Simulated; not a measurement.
CuAu, response to strain

The reference is CuAu (space group P4/mmm, No. 123; a = 2.869 Å, c = 3.645 Å; relaxed with 0.1 eV smearing).

Strains are applied to the cell and any free atomic positions relax.

All numbers come from PBE/PAW, no spin-orbit coupling.

Candidates:
(a) isotropic strain +2.00 %
(b) isotropic strain +2.50 %
(c) isotropic strain +1.50 %

Notes on the quantities. energy relative to the base: free energy F.

Q: Roughly how far does each strain raise the energy above the base, in meV/atom? List them lowest first.

A: (c) isotropic strain +1.50 % (+12 meV/atom), (a) isotropic strain +2.00 % (+22 meV/atom), (b) isotropic strain +2.50 % (+33 meV/atom)

Stability against distortions was not tested. All final runs are without spin polarisation.
